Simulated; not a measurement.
MgO (R-3m), PBEsol, rigid bands: Condition of this run: uniaxial stress along [111] of 2 GPa (compression positive) (the target of the relaxation). band gap 4.63 eV, N_c = 5.34e18 cm⁻³ and N_v = 1.13e20 cm⁻³ at 300 K, conductivity masses of 0.353 mₑ (electrons) and 2.00 mₑ (holes). Take k_BT = 0.02585 eV.

Problem. A film of it is 5 nm thick. Estimate the confinement energies in an infinite well.

Solution. ħ²π²/(2m t²) = 0.376 eV·nm²/(m/mₑ × t²) gives 42.6 meV for electrons and 7.52 meV for holes, so the gap would widen to about 4.68 eV. Finite barriers and nonparabolic bands lower this, and with several valleys or bands the heaviest mass along the normal sets the lowest level, not this average.

Problem. What thermal injection velocity √(2k_BT/πm) limits a ballistic channel?

Solution. 9.06e6 cm/s for electrons and 3.80e6 cm/s for holes, a ratio of √(m_h/m_e) = 2.38, for dilute carriers.

Problem. Find the intrinsic carrier density and the intrinsic Fermi level.

Solution. n_i = √(N_c N_v) exp(−E_g/2k_BT) = 2.46e19 × exp(−89.55) = 3.2e-20 cm⁻³. The level lies (k_BT/2) ln(N_v/N_c) = 39 meV from mid-gap (positive towards the conduction band). Each 0.1 eV added to the gap lowers n_i by a factor of 6.9.

Rigid, parabolic bands with the computed gap; masses take one relaxation time for all states. Spin-orbit coupling is left out.
